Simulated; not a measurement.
SiS$_{2}$ (I-42d), PBEsol, rigid bands: band gap 2.90 eV, N_c = 9.84e18 cm⁻³ and N_v = 1.37e20 cm⁻³ at 300 K, conductivity masses along y (a = (-2.75, 2.75, 4.30) Å; b = (2.75, -2.75, 4.30) Å; c = (2.75, 2.75, -4.30) Å) of 0.630 mₑ (electrons) and 1.25 mₑ (holes). Take k_BT = 0.02585 eV.

### Question
Find the intrinsic carrier density and the intrinsic Fermi level.

### Answer
n_i = √(N_c N_v) exp(−E_g/2k_BT) = 3.67e19 × exp(−56.09) = 1.6e-5 cm⁻³. The level lies (k_BT/2) ln(N_v/N_c) = 34 meV from mid-gap (positive towards the conduction band). Each 0.1 eV added to the gap lowers n_i by a factor of 6.9.

### Question
What thermal injection velocity √(2k_BT/πm) limits a ballistic channel along the direction named?

### Answer
6.78e6 cm/s for electrons and 4.81e6 cm/s for holes, a ratio of √(m_h/m_e) = 1.41, for dilute carriers.

### Question
A film of it is 5 nm thick, with its normal along the direction named. Estimate the confinement energies in an infinite well.

### Answer
ħ²π²/(2m t²) = 0.376 eV·nm²/(m/mₑ × t²) gives 23.9 meV for electrons and 12.0 meV for holes, so the gap would widen to about 2.94 eV. Finite barriers and nonparabolic bands lower this, and with several valleys or bands the heaviest mass along the normal sets the lowest level, not this average.

Rigid, parabolic bands with the computed gap; masses take one relaxation time for all states. Spin-orbit coupling is left out; where it splits the top of the valence band, N_v and the p-type Seebeck coefficient come out somewhat high without it.

Formula and space group known from diffraction (Crystallography Open Database), not checked to be the room-temperature form: SiS2 (I-42d).
